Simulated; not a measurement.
The reference is HgS in the rock salt structure (space group Fm-3m, No. 225; a model cell, its experimental status unchecked; relaxed with 0.1 eV smearing).

```
HgS
1.0
    0.00000     2.72685     2.72685
    2.72685     0.00000     2.72685
    2.72685     2.72685     0.00000
S Hg
1 1
Direct
  0.00000   0.00000   0.00000
  0.50000   0.50000   0.50000
```

Cartesian axes are those of the cell as printed.

Level of theory: PBEsol, PAW, 420 eV (no spin-orbit coupling), earlier PAW set.

Strains are applied to the cell and any free atomic positions relax.

One change was made to it. Results:

The shortest interatomic distance shrinks by 0.082 Å to 2.645 Å; the energy goes up by 13 meV/atom.

Task: What was done to the base?
A. isotropic strain −0.84 %
B. strain tensor (xx, yy, zz, yz, xz, xy) = (−0.96, −3.02, −0.61, −0.73, −0.14, −0.17) %
C. isotropic strain −0.43 %

Result: B, strain tensor (xx, yy, zz, yz, xz, xy) = (−0.96, −3.02, −0.61, −0.73, −0.14, −0.17) %. For comparison, the energy relative to the base in the other runs: isotropic strain −0.84 % gives +3.4 meV/atom; isotropic strain −0.43 % gives +0.9 meV/atom.

Stability against distortions was not tested. All final runs are without spin polarisation. This is not the structure that HgS has at room temperature and ambient pressure.
